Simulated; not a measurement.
A thermal frame of InP (zinc blende), cell In32P32, with the crystal as the starting point, held near 4 GPa [in the run: it stayed crystalline; mean temperature 297 K (target 300 K); density 4.92 g/cm³, volume -3 % from the start crystal's], from MD with r2SCAN at 300 K. Calculation: r2SCAN (plane waves, PAW).

* **plane-wave cutoff**: 500 eV
* **k-points**: Γ only
* **Fermi-Dirac width**: 0.026 eV
* **spin**: not polarised; no spin-orbit coupling

A check of the k-sampling: on the last frame of the same run a denser mesh moved the r2SCAN forces by 0.017 eV/Å rms, the static pressure by -0.22 GPa and the free energy by -56 meV/atom.

```xyz
64
Lattice="11.6310 0.0000 0.0000 0.0000 11.6310 0.0000 0.0000 0.0000 11.6310" Properties=species:S:1:pos:R:3 pbc="T T T"
P      1.4276     1.4852     4.4972
P      1.5049     4.3924     1.4504
P      4.3724     1.4454     1.6274
P      4.3718     4.5110     4.3718
In    -0.1042    -0.0753     0.0664
In     0.0216     2.8724     2.7881
In     2.9098    -0.0612     3.1927
In     2.9830     2.9384     0.0737
P      1.4581     1.4274    10.3377
P      1.2763     4.3267     7.4285
P      4.2479     1.5837     7.2551
P      4.3228     4.3772    10.1704
In    -0.2299     0.0248     5.8370
In    -0.0783     2.8107     8.8645
In     2.8944     0.1057     8.7948
In     2.9223     3.0334     5.8640
P      1.3719     7.2818     4.3647
P      1.4343    10.2359     1.6432
P      4.4581     7.4448     1.4136
P      4.4060     9.9748     4.4160
In     0.0752     5.9758     0.0765
In    -0.0919     8.6402     2.9226
In     3.0235     5.9580     2.8501
In     2.9185     8.9003     0.1005
P      1.5031     7.4074    10.2752
P      1.4248    10.2143     7.2394
P      4.2077     7.2570     7.2439
P      4.4185    10.2493    10.0960
In    -0.0619     5.6817     5.7592
In     0.0485     8.7941     8.8087
In     2.7917     5.8411     8.6459
In     2.7847     8.6896     5.7648
P      7.1612     1.3073     4.3568
P      7.1789     4.2824     1.3578
P     10.0687     1.5304     1.4356
P     10.1402     4.2111     4.4106
In     5.7884     0.1472     0.0112
In     5.8667     3.0061     3.0570
In     8.6705     0.0611     2.8214
In     8.8136     2.9736    -0.1325
P      7.2513     1.6099    10.1988
P      7.4186     4.3779     7.3264
P     10.0334     1.3932     7.3007
P     10.1992     4.6007    10.1932
In     5.5957    -0.0105     5.9422
In     5.8546     2.9968     8.6101
In     8.6267    -0.0442     8.8273
In     8.6219     2.7411     5.7469
P      7.4405     7.3350     4.4374
P      7.3109    10.2914     1.3637
P     10.0784     7.1670     1.5111
P     10.1571    10.2804     4.2920
In     5.7358     5.8105     0.0629
In     6.1177     8.7761     2.9531
In     8.5939     5.6001     2.9215
In     8.6079     8.6214    -0.0230
P      7.0817     7.3069    10.0424
P      7.2017    10.2452     7.2665
P     10.2818     7.3785     7.1893
P     10.0670    10.0662    10.1512
In     5.8458     5.8867     5.8798
In     5.7246     8.7905     8.6125
In     8.7437     6.0413     8.6445
In     8.9086     8.8951     5.8468
```

Task: Give the forces on all atoms (eV/Å), the static pressure (no kinetic part), the Kohn-Sham gap at the supercell's Γ point.

Result: 
| atom | Fx Fy Fz |
|---|---|
| P1 | -0.309 0.251 -0.280 |
| P2 | 0.043 0.525 0.282 |
| P3 | -0.363 0.112 0.105 |
| P4 | 0.042 -0.232 0.360 |
| In5 | 0.107 -0.068 -0.004 |
| In6 | 0.365 0.104 0.905 |
| In7 | 0.231 0.448 -0.543 |
| In8 | 0.093 -0.426 0.107 |
| P9 | -0.533 0.026 -0.045 |
| P10 | 0.493 -0.092 -1.025 |
| P11 | 0.677 -0.331 0.747 |
| P12 | -0.009 0.086 -0.538 |
| In13 | 1.689 0.102 0.281 |
| In14 | -0.422 0.108 0.072 |
| In15 | -0.429 -0.465 -0.528 |
| In16 | -1.085 0.647 -0.492 |
| P17 | 0.025 -1.162 -0.342 |
| P18 | -0.408 -0.197 -0.472 |
| P19 | 0.256 0.031 0.728 |
| P20 | 0.236 0.626 -0.070 |
| In21 | -0.014 -0.583 -0.136 |
| In22 | -0.081 0.448 -0.234 |
| In23 | -0.704 0.078 0.007 |
| In24 | 0.133 0.288 -0.442 |
| P25 | 0.346 -0.210 -0.275 |
| P26 | -0.005 0.616 0.225 |
| P27 | 0.692 0.268 -0.109 |
| P28 | -0.452 0.435 0.927 |
| In29 | 0.254 0.562 0.399 |
| In30 | 0.234 -0.254 -0.690 |
| In31 | 0.061 -0.113 1.266 |
| In32 | 0.044 0.218 0.587 |
| P33 | -0.373 0.241 0.358 |
| P34 | 0.391 -0.019 0.319 |
| P35 | 0.659 -0.239 -0.414 |
| P36 | -0.168 -0.178 -0.923 |
| In37 | -0.209 -0.122 -0.099 |
| In38 | -0.472 -0.611 -0.536 |
| In39 | 0.152 -0.077 0.472 |
| In40 | -0.166 0.731 0.209 |
| P41 | -0.181 -0.721 -0.491 |
| P42 | -0.390 0.289 -1.116 |
| P43 | 0.114 0.437 0.977 |
| P44 | 0.170 -0.516 -0.289 |
| In45 | 0.382 -0.189 -0.676 |
| In46 | -0.456 0.013 0.728 |
| In47 | -0.295 0.429 -0.099 |
| In48 | 0.005 0.451 0.489 |
| P49 | -0.058 -0.662 0.244 |
| P50 | -0.230 -0.586 -0.245 |
| P51 | -0.469 0.338 0.049 |
| P52 | -0.066 -0.140 -0.923 |
| In53 | 0.023 0.266 -0.927 |
| In54 | -0.890 -0.057 -0.352 |
| In55 | 0.492 0.572 0.274 |
| In56 | 0.066 -0.193 -0.004 |
| P57 | 0.471 -0.461 0.839 |
| P58 | 0.439 -0.261 -0.261 |
| P59 | 0.320 -0.315 0.452 |
| P60 | 0.315 0.522 0.824 |
| In61 | 0.456 0.064 0.109 |
| In62 | -0.240 -0.412 -0.228 |
| In63 | 0.167 -0.243 0.312 |
| In64 | -1.166 -0.195 0.159 |
- static pressure (no kinetic part): 3.74 GPa
- Kohn-Sham gap at the supercell's Γ point: 1.20 eV
